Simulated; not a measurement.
Start of a relaxation of Zn(Ge,Sn)P2 alloy cell SnZn2GeP4 (chalcopyrite start), prepared with a machine-learned potential:

```xyz
32
Lattice="11.2186 0.0000 -0.0008 0.0000 5.6092 0.0000 -0.0008 0.0000 11.1503" Properties=species:S:1:pos:R:3 pbc="T T T"
Zn     0.0276    -0.0074    -0.0265
Zn     5.5790     0.0060     0.0283
Zn     2.7121     2.7785     5.6066
Zn     8.4997     2.8230     5.5438
Zn    -0.0278     2.7972     2.8140
Zn     5.6394     2.8106     2.7585
Zn     2.7180     0.0184     8.3933
Zn     8.5055    -0.0261     8.3305
Ge    -0.0296     0.0050     5.6034
Sn     5.6338    -0.0090     5.5484
Ge     2.7689     2.8184    -0.0301
Sn     8.4420     2.7905     0.0189
Sn     2.7764    -0.0141     2.7679
Ge     8.4496     0.0138     2.8169
Sn     5.5839     2.7956     8.3886
Ge     0.0286     2.8096     8.3345
P      1.3470     1.3838     6.9774
P      7.1965     1.4231     6.9662
P      4.2538     4.0916     1.2917
P      9.9040     4.3229     1.4939
P      4.0744     1.3265     9.8625
P      9.9521     1.3485     9.6444
P      7.1432     4.1311     4.0746
P      1.2655     4.1531     4.2927
P      1.3144     1.5183     1.2929
P      6.9646     1.2870     1.4951
P      4.0212     4.2277     6.9708
P      9.8707     4.1884     6.9597
P      9.8400     1.3691     4.1863
P      4.1850     1.5754     4.1747
P      1.3776     4.1737     9.7508
P      7.0327     4.3800     9.7623
```

Calculation: PBE (plane waves to 420 eV, PAW). Spin–orbit coupling is left out. Its k-point mesh 2×4×2, Fermi–Dirac width 0.01 eV.

Held fixed: nothing of the cell; free forces relaxed under 0.03 eV/Å.

Problem. What does it relax into, and how much energy is released?

Solution. The energy falls by 0.105 eV, and the end has space group P2_1, which the start had and the run cannot lower.

```xyz
32
Lattice="11.1974 0.0000 -0.0049 0.0000 5.5998 0.0000 -0.0049 0.0000 11.1494" Properties=species:S:1:pos:R:3 pbc="T T T"
Zn     0.0256     0.0099    -0.0413
Zn     5.5711    -0.0106     0.0378
Zn     2.7232     2.7953     5.6045
Zn     8.4698     2.8019     5.5418
Zn    -0.0268     2.8098     2.8287
Zn     5.6250     2.7893     2.7447
Zn     2.7215     0.0020     8.3901
Zn     8.4681    -0.0046     8.3273
Ge    -0.0260    -0.0119     5.6048
Sn     5.6213     0.0061     5.5409
Ge     2.7582     2.7875    -0.0267
Sn     8.4345     2.8092     0.0217
Sn     2.7616     0.0094     2.7607
Ge     8.4379    -0.0124     2.8092
Sn     5.5700     2.8059     8.3909
Ge     0.0199     2.7880     8.3319
P      1.3620     1.3795     6.9673
P      7.1380     1.4223     6.9660
P      4.2139     4.1026     1.3103
P      9.8859     4.2972     1.4663
P      4.0999     1.3287     9.8440
P      9.8801     1.3692     9.6604
P      7.0913     4.1286     4.0878
P      1.3111     4.1690     4.2714
P      1.3102     1.4973     1.3161
P      6.9822     1.3027     1.4721
P      4.0533     4.2222     6.9659
P      9.8292     4.1794     6.9646
P      9.8136     1.3580     4.1890
P      4.1790     1.5539     4.1719
P      1.3777     4.1579     9.7429
P      7.0122     4.3538     9.7599
```
